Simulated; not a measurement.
## Point defects in Mg2Sn

The reference is a 12-atom supercell of Mg2Sn (space group Fm-3m, No. 225) at its relaxed geometry.

```
CELL_PARAMETERS angstrom
     -6.74604     0.00000     0.00000
      0.00000     0.00000     6.74604
      0.00000     6.74604     0.00000
ATOMIC_POSITIONS crystal
  Sn 0.00000 0.00000 0.00000
  Sn 0.50000 0.00000 0.50000
  Sn 0.50000 0.50000 0.00000
  Sn 0.00000 0.50000 0.50000
  Mg 0.75000 0.25000 0.25000
  Mg 0.25000 0.25000 0.75000
  Mg 0.25000 0.75000 0.25000
  Mg 0.75000 0.75000 0.75000
  Mg 0.25000 0.75000 0.75000
  Mg 0.75000 0.75000 0.25000
  Mg 0.75000 0.25000 0.75000
  Mg 0.25000 0.25000 0.25000
```

One neutral defect a cell, atoms relaxed at fixed cell.

Level of theory: PBEsol/PAW, scalar-relativistic without spin-orbit coupling.

```csv
case,largest displacement of a host atom from its site in the perfect cell,pressure
perfect supercell,–,0.0 GPa
Mg on a Sn site (antisite),…,…
"Sn vacancy, symmetric start",0.09 Å,-1.6 GPa
Sn interstitial (started 2.64 Å from the nearest host atom),0.06 Å,3.6 GPa
"Mg interstitial (started 2.64 Å from the nearest host atom), symmetric start",0.07 Å,2.2 GPa
Sn interstitial (started 2.92 Å from the nearest host atom),0.06 Å,3.6 GPa
```

Question: Some entries are withheld; estimate them.

Answer: 
- Mg on a Sn site (antisite), largest displacement of a host atom from its site in the perfect cell: 0.01 Å
- Mg on a Sn site (antisite), pressure: 0.9 GPa

The cell is small, so the values are those of an ordered compound at a high defect concentration; dilute-limit values will differ. Defects with a symmetric start kept the site's symmetry and may sit on a saddle; the others started slightly shaken.
